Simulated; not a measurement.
# (BeTe)14/(MgS)6 zinc blende (110) superlattice on Si (MgS held in this type, which need not be the stable form)

A (110) superlattice of 14 layers of BeTe and 6 of MgS (both in the zinc blende type), in-plane lattice that of Si; the cell holds Be14Te14Mg6S6 (MgS held in this type, which need not be the stable form). Offsets are the edge of MgS less that of BeTe.

Methods: PBE (plane waves to 420 eV, PAW); HSE06 (plane waves to 420 eV, PAW). Geometries and values that name no level are of the first. Spin–orbit coupling is left out; with elements this heavy it can move edges by tenths of an eV. Its k-point mesh 6×5×1, Fermi–Dirac width 0.01 eV. HSE06 ran on meshes of its own (5×4×5); its edges and gaps are taken over the mesh and over extra points off it, mostly where PBE has its edges.

| Item | Value |
|---|---|
| period | 41.09 Å |
| in-plane lattice vector | 3.869 Å |
| strain of bulk BeTe held on this lattice, in plane and along the normal | -3.39 and -3.47 %, then +1.89 % |
| strain of bulk MgS held on this lattice, in plane and along the normal | -3.98 and -4.05 %, then +3.97 % |
| PBE gap of the superlattice over the mesh and listed points off it | 1.39 eV |
| valence offset, MgS less BeTe (PBE) | -2.26 eV |
| valence offset, MgS less BeTe (HSE06 edges on the PBE line-up) | -2.54 eV |

```yaml
crystal:
  lattice:
    - [3.86904, 0.00000, 0.00000]
    - [0.00000, 5.46735, 0.00000]
    - [0.00000, 0.00000, 41.08717]
  atoms:
    - { symbol: Be, position: [0.00000, 0.97546, 0.99863] }
    - { symbol: Te, position: [0.50000, 0.23263, 0.00287] }
    - { symbol: Be, position: [0.50000, 0.47612, 0.05186] }
    - { symbol: Te, position: [0.00000, 0.73320, 0.04980] }
    - { symbol: Be, position: [0.00000, 0.97502, 0.09990] }
    - { symbol: Te, position: [0.50000, 0.23225, 0.10091] }
    - { symbol: Be, position: [0.50000, 0.47517, 0.15036] }
    - { symbol: Te, position: [0.00000, 0.73258, 0.14983] }
    - { symbol: Be, position: [0.00000, 0.97499, 0.19959] }
    - { symbol: Te, position: [0.50000, 0.23241, 0.19986] }
    - { symbol: Be, position: [0.50000, 0.47507, 0.24946] }
    - { symbol: Te, position: [0.00000, 0.73250, 0.24931] }
    - { symbol: Be, position: [0.00000, 0.97504, 0.29898] }
    - { symbol: Te, position: [0.50000, 0.23247, 0.29908] }
    - { symbol: Be, position: [0.50000, 0.47504, 0.34874] }
    - { symbol: Te, position: [0.00000, 0.73247, 0.34864] }
    - { symbol: Be, position: [0.00000, 0.97507, 0.39826] }
    - { symbol: Te, position: [0.50000, 0.23250, 0.39841] }
    - { symbol: Be, position: [0.50000, 0.47499, 0.44813] }
    - { symbol: Te, position: [0.00000, 0.73241, 0.44786] }
    - { symbol: Be, position: [0.00000, 0.97517, 0.49736] }
    - { symbol: Te, position: [0.50000, 0.23258, 0.49789] }
    - { symbol: Be, position: [0.50000, 0.47502, 0.54782] }
    - { symbol: Te, position: [0.00000, 0.73225, 0.54681] }
    - { symbol: Be, position: [0.00000, 0.97612, 0.59586] }
    - { symbol: Te, position: [0.50000, 0.23320, 0.59792] }
    - { symbol: Be, position: [0.50000, 0.47546, 0.64909] }
    - { symbol: Te, position: [0.00000, 0.73263, 0.64485] }
    - { symbol: Mg, position: [0.00000, 0.03951, 0.69778] }
    - { symbol: S, position: [0.50000, 0.30475, 0.69506] }
    - { symbol: Mg, position: [0.50000, 0.54177, 0.74637] }
    - { symbol: S, position: [0.00000, 0.80746, 0.74849] }
    - { symbol: Mg, position: [0.00000, 0.04238, 0.79917] }
    - { symbol: S, position: [0.50000, 0.30923, 0.79765] }
    - { symbol: Mg, position: [0.50000, 0.54238, 0.84854] }
    - { symbol: S, position: [0.00000, 0.80923, 0.85007] }
    - { symbol: Mg, position: [0.00000, 0.04177, 0.90134] }
    - { symbol: S, position: [0.50000, 0.30746, 0.89923] }
    - { symbol: Mg, position: [0.50000, 0.53951, 0.94993] }
    - { symbol: S, position: [0.00000, 0.80475, 0.95266] }
```
